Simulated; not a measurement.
## Thickness series in MgO

Start from MgO in the rock salt structure (space group Fm-3m, No. 225).

```xyz
2
Lattice="0.0000 2.1269 2.1269 2.1269 0.0000 2.1269 2.1269 2.1269 0.0000" Properties=species:S:1:pos:R:3 pbc="T T T"
O      0.0000     0.0000     0.0000
Mg     2.1269     2.1269     2.1269
```

Cartesian axes are those of the cell as printed.

Free-standing slabs (2 atom(s) a layer) normal to the z axis with 15 Å of vacuum; in-plane cell held at bulk.

Calculations: plane-wave PAW DFT at the PBE level (unnamed code 420 eV), scalar-relativistic without spin-orbit coupling.

Computed cases, in order: 1 layer; 2 layers; 3 layers; 4 layers; 5 layers; 6 layers; 7 layers.

### Question
Between which two neighbouring cases does the gap turn between direct and indirect?

### Answer
Between 1 layer (2.53 eV, indirect, M → Γ) and 2 layers (3.30 eV, direct at Γ). The whole series: 1 layer: 2.53 eV, indirect, M → Γ; 2 layers: 3.30 eV, direct at Γ; 3 layers: 3.43 eV, direct at Γ; 4 layers: 3.52 eV, direct at Γ; 5 layers: 3.57 eV, direct at Γ; 6 layers: 3.61 eV, direct at Γ; 7 layers: 3.63 eV, direct at Γ.

Whether these cells are dynamically stable was not tested. Labels are those of the standard path for the cell's own space group.
